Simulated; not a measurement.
Base system: BaF2 (space group Pnma, No. 62; a cell from a computed database, its experimental status unchecked).

```cif
data_Ba4F8
_chemical_formula_sum 'Ba4 F8'
_space_group_name_H-M_alt 'P 1'
_space_group_IT_number 1
_cell_length_a 6.64296
_cell_length_b 4.01344
_cell_length_c 7.85734
_cell_angle_alpha 90.000
_cell_angle_beta 90.000
_cell_angle_gamma 90.000
loop_
_space_group_symop_operation_xyz
  'x, y, z'
loop_
_atom_site_label
_atom_site_type_symbol
_atom_site_fract_x
_atom_site_fract_y
_atom_site_fract_z
_atom_site_occupancy
Ba1 Ba 0.24983 0.75000 0.11451 1
Ba2 Ba 0.75017 0.25000 0.88549 1
Ba3 Ba 0.25017 0.25000 0.61451 1
Ba4 Ba 0.74983 0.75000 0.38549 1
F1 F 0.02779 0.25000 0.33293 1
F2 F 0.97221 0.75000 0.66707 1
F3 F 0.47221 0.75000 0.83293 1
F4 F 0.52779 0.25000 0.16707 1
F5 F 0.64127 0.25000 0.57025 1
F6 F 0.35873 0.75000 0.42975 1
F7 F 0.85873 0.75000 0.07025 1
F8 F 0.14127 0.25000 0.92975 1
```

All numbers come from DFT with PBEsol, PAW potentials and a 420 eV plane-wave cutoff, no SOC.

Before the change:

The electron mass is 0.97 mₑ along a, 0.64 mₑ along b, 0.84 mₑ along c (at Γ) and the shortest interatomic distance is 2.580 Å. The band gap comes out as 7.06 eV.

The change: a negative pressure, −1 GPa.

**Question.** What does the calculation give for the electron mass after the change?

**Answer.** The electron mass goes from 0.97 mₑ along a, 0.64 mₑ along b, 0.84 mₑ along c (at Γ) to 0.45 mₑ along a, 0.46 mₑ along b, 0.48 mₑ along c (at Γ). So large a jump under so small a load points to two close-lying conduction bands swapping order at Γ, not to one band growing steadily lighter.

**Question.** Predict the new shortest interatomic distance.

**Answer.** The shortest interatomic distance goes up by 0.015 Å to 2.595 Å.

**Question.** What happens to the band gap?

**Answer.** The band gap decreases by 0.04 eV (7.06 eV → 7.02 eV).

Load acts through the strain it causes; cell and atoms are relaxed under it. Masses are band curvatures over ±0.01 Å⁻¹ around the edge. Stability against distortions was not tested.
